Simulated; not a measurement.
# Ir with two functionals, biaxial strain −3.50 %, plane normal [110], relaxed out of plane

Start from Ir in the fcc (Cu type) structure (space group Fm-3m, No. 225; a = 3.871 Å; relaxed with 0.1 eV smearing). Axes: x, y, z lie along the cube axes.

(Cell as relaxed with PBE.)

Levels (PAW, earlier PAW set): PBE (420 eV, no spin-orbit coupling); PBEsol (420 eV, without spin-orbit coupling).

Each level relaxes its own structure.

```csv
base,PBE,PBEsol
volume per atom,14.50 Å³,14.06 Å³
lattice parameter a,3.871 Å,3.831 Å
band gap,zero,zero
```

Now apply this change: compressive biaxial strain of 3.50 % in the plane normal to [110], as in epitaxy on a mismatched substrate; the out-of-plane cell vector and the atoms relax.

```json
[
 {"quantity": "energy relative to the base (free energy F)", "PBE": "+89 meV/atom", "PBEsol": "(withheld)"},
 {"quantity": "mean in-plane stress (compression positive)", "PBE": "+29.1 GPa", "PBEsol": "(withheld)"},
 {"quantity": "volume per atom", "PBE": "13.86 Å³", "PBEsol": "(withheld)"}
]
```

### Question
What does PBEsol give?

### Answer

- energy relative to the base (free energy F), PBEsol: +95 meV/atom
- mean in-plane stress (compression positive), PBEsol: +32.3 GPa
- volume per atom, PBEsol: 13.43 Å³

PBE's energy relative to the base lies 6.5 meV/atom below PBEsol's; PBE's in-plane stress lies 3.14 GPa below PBEsol's; PBE's volume per atom lies 0.43 Å³ above PBEsol's (3.2 %). Neither level is exact; PBEsol is the comparison here, not a measurement.

No phonon test of stability was made. All final runs are without spin polarisation.
